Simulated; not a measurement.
Worked example: self-consistent single point of Y2O3 (Ia-3, 40 atoms in the cell) in the unnamed code.

Method: PBE, PAW files (plane waves; the unnamed code).

```xyz
40
Lattice="-5.3645 5.3645 5.3645 5.3645 -5.3645 5.3645 5.3645 5.3645 -5.3645" Properties=species:S:1:pos:R:3 pbc="T T T"
Y      2.6823     2.6823     2.6823
Y     -2.6823     2.6823     2.6823
Y      2.6823     2.6823    -2.6823
Y      2.6823    -2.6823     2.6823
Y      5.0051     0.0000     2.6823
Y      0.3594     0.0000     8.0468
Y      2.6823     5.0051     0.0000
Y      8.0468     0.3594     0.0000
Y      0.0000     2.6823     5.0051
Y      0.0000     8.0468     0.3594
Y      0.3594     5.3645     2.6823
Y      5.0051     5.3645    -2.6823
Y      2.6823     0.3594     5.3645
Y     -2.6823     5.0051     5.3645
Y      5.3645     2.6823     0.3594
Y      5.3645    -2.6823     5.0051
O      4.1897     1.6405     4.1114
O      6.5393     3.7240     4.1114
O      1.1748     1.6405     6.6177
O     -1.1748     3.7240     6.6177
O      4.1114     4.1897     1.6405
O      4.1114     6.5393     3.7240
O      6.6177     1.1748     1.6405
O      6.6177    -1.1748     3.7240
O      1.6405     4.1114     4.1897
O      3.7240     4.1114     6.5393
O      1.6405     6.6177     1.1748
O      3.7240     6.6177    -1.1748
O      1.1748     3.7240     1.2532
O     -1.1748     1.6405     1.2532
O      4.1897     3.7240    -1.2532
O      6.5393     1.6405    -1.2532
O      1.2532     1.1748     3.7240
O      1.2532    -1.1748     1.6405
O     -1.2532     4.1897     3.7240
O     -1.2532     6.5393     1.6405
O      3.7240     1.2532     1.1748
O      1.6405     1.2532    -1.1748
O      3.7240    -1.2532     4.1897
O      1.6405    -1.2532     6.5393
```

Reference input (self-consistent single point, DFT, PBE, plane waves, PAW files): basis.ecutwfc = 420 eV; kpoints.mp_grid.grid = 3 3 3; hamiltonian.xc = pbe; hamiltonian.pseudopotentials = {kind: paw} (the program's default PAW files); scf.occupations.method = methfessel_paxton; scf.occupations.width = 0.1 eV. This run's input differs from it in these lines:

Unnamed-code input:
```diff
@@ -47,3 +47,3 @@
 basis:
-  ecutwfc: 420.0
+  ecutwfc: 335.0
 kpoints:
```

Output (repeated stretches shortened):

```
SCF iter   1: F=—  HF=-75282.005542 eV  |F-HF|=—  |Δ(HF+E_count)|=         —  Δρ=4.63e-2  dr2=1.60e1  ethr=3.10e-3  ⟨swp⟩=5.2  Hψ=2867  notcnv=0
all-band conjugate gradients solve this SCF's bands
preconditioner: auto → Resta (q_TF=auto, 2.445 Å⁻¹)
SCF iter   2: F=—  HF=-75279.577553 eV  |F-HF|=—  |Δ(HF+E_count)|=    2.43e0  S|Δr|=    0.00e0  Δρ=2.62e-2  dr2=5.86e0  ethr=3.10e-3  ⟨swp⟩=4.0  Hψ=1495  notcnv=0  defer=139
   [... lines left out ...]
SCF iter   7: F=—  HF=-75278.907108 eV  |F-HF|=—  |Δ(HF+E_count)|=   1.22e-3  S|Δr|=    0.00e0  Δρ=2.62e-5  dr2=5.12e-6  ethr=1.97e-8  ⟨swp⟩=2.0  Hψ=1340  notcnv=0  defer=139
SCF iter   8: F=—  HF=-75278.907122 eV  |F-HF|=—  |Δ(HF+E_count)|=   1.33e-5  S|Δr|=    0.00e0  Δρ=5.13e-6  dr2=2.72e-7  ethr=1.60e-9  ⟨swp⟩=2.0  Hψ=1216  notcnv=0  defer=139
SCF iter   9: F=-75278.907122 eV  HF=-75278.907122 eV  |F-HF|=2.06e-8  |Δ(HF+E_count)|=   3.49e-7  S|Δr|=    0.00e0  Δρ=1.35e-6  dr2=1.49e-8  ethr=3.13e-11  ⟨swp⟩=13.0  Hψ=3906  notcnv=0
SCF 1 converged in 9 iterations: F = -75278.907122 eV  dr2 = 1.49e-8
Stability not checked (fill_not_monotonic)
Free energy (F): -75278.907122 eV
Internal energy: -75278.907122 eV  (E = F + TS)
E sigma→0 (E₀):  -75278.907122 eV
Fermi energy:    9.628489 eV
--- Forces (eV/Å), atoms counted from 1 ---
  atom   1  Y      0.00000000    -0.00000000    -0.00000000
  atom   2  Y      0.00000000    -0.00000000     0.00000000
  atom   3  Y      0.00000000    -0.00000000     0.00000000
  atom   4  Y      0.00000000    -0.00000000     0.00000000
  atom   5  Y     -0.12819019     0.00000000     0.00000000
   [... 31 lines left out ...]
   [... lines left out ...]
  atom  40  O     -0.03529931    -0.33775327     0.15116993
--- Stress (GPa, compression-positive) ---
       -2.523258      -0.000000      -0.000000
       -0.000000      -2.523258      -0.000000
        0.000000       0.000000      -2.523258
  P = ⅓ Tr σ = -2.5233 GPa (-25.233 kbar)
  The stress holds the Pulay correction. Without it, at fixed plane waves, as pw.x and ABINIT print it: P = -7.4701 GPa
```

The run converged in 9 iterations. Against the reference run the free energy rises by 59.2 meV/atom, the pressure hardly changes (-2.53 to -2.52 GPa), the largest force hardly changes (0.374 to 0.372 eV/Å) and the gap on the mesh moves little (4.059 to 4.055 eV).

The starting cell was generated: these elements placed on a structure prototype, without a prior relaxation; it is the cubic bixbyite structure, the known stable phase of Y2O3 at ambient conditions. Its lattice was rescaled by a random factor within 2.5 % of one. The unnamed code's pressure includes its estimate of the finite-basis (Pulay) stress. Without the estimate this run gives -7.47 GPa. The cutoff lies below the one recommended for these files.
